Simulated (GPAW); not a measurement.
GPAW 25.7.0, DFT, PBE, plane waves, PAW datasets of gpaw-data 1.0.1: NbN (from the phase in space group 187, mp-2634), 2 atoms, spin-polarised from a ferromagnetic start (1 μB on Nb), ending non-magnetic. Basis and mesh were picked for this test and aren't claimed converged.

- cell: 2.97, 2.97, 2.90 Å; 90, 90, 120°
- task: scf
- mode.name: pw
- mode.ecut: 500 eV
- xc: PBE
- k mesh: 12×12×6
- kpts.gamma: true
- occupations.name: fermi-dirac
- occupations.width: 0.02 eV
- convergence.density (electrons an electron): 1e-05
- maxiter: 150
- parallel.kpt: 2
- parallel.band: 1
- parallel.domain: 1
- parallel.sl_auto: false
- parallel.augment_grids: true
- mixer.backend: pulay (default)
- mixer.method: difference (default)
- mixer.beta: 0.05 (default)
- mixer.nmaxold: 5 (default)
- mixer.weight: 50 (default)
- convergence.eigenstates (eV² an electron): 4e-08 (default)
- convergence.energy (eV an electron): 0.0005 (default)
- k-points after symmetry (for each spin) (base settings): 296
- bands (base settings): 16
- electrons (base settings): 18
- plane waves (base settings): 580
- coarse grid (base settings): 16*16*15
- symmetry operations (base settings): 2

One run each.

All on 2 ranks. Base settings, kept where nothing else is said: eigensolver.name = dav (default), eigensolver.niter = 2 (default) (basis, eigensolver.blocksize not set). The settings tried:
- eigensolver.name = cg
- the base settings
- eigensolver.name = rmm-diis, eigensolver.niter = 3 (default), eigensolver.blocksize = 32
- eigensolver.niter = 4
- basis = dzp
- eigensolver.niter = 3
- eigensolver.name = rmm-diis, eigensolver.niter = 3 (default), eigensolver.blocksize = 1
- eigensolver.name = rmm-diis, eigensolver.niter = 1

Q: Predict which of these converge in the fewest SCF iterations.

A: Fewest SCF iterations: eigensolver.niter = 4 (15). Most among those that reach the base run's result: eigensolver.name = rmm-diis, eigensolver.niter = 1 (27); eigensolver.name = rmm-diis, eigensolver.niter = 3 (default), eigensolver.blocksize = 1 (25); eigensolver.name = rmm-diis, eigensolver.niter = 3 (default), eigensolver.blocksize = 32 (25). All converged.

```json
[
 {"setting": "eigensolver.niter = 4", "SCF iterations": "15", "end": "converged"},
 {"setting": "the base settings", "SCF iterations": "19", "end": "converged"},
 {"setting": "eigensolver.niter = 3", "SCF iterations": "21", "end": "converged"},
 {"setting": "basis = dzp", "SCF iterations": "22", "end": "converged"},
 {"setting": "eigensolver.name = cg", "SCF iterations": "23", "end": "converged"},
 {"setting": "eigensolver.name = rmm-diis, eigensolver.niter = 3 (default), eigensolver.blocksize = 32", "SCF iterations": "25", "end": "converged"},
 {"setting": "eigensolver.name = rmm-diis, eigensolver.niter = 3 (default), eigensolver.blocksize = 1", "SCF iterations": "25", "end": "converged"},
 {"setting": "eigensolver.name = rmm-diis, eigensolver.niter = 1", "SCF iterations": "27", "end": "converged"}
]
```

An iteration's cost differs between solvers, so these counts don't give the time.
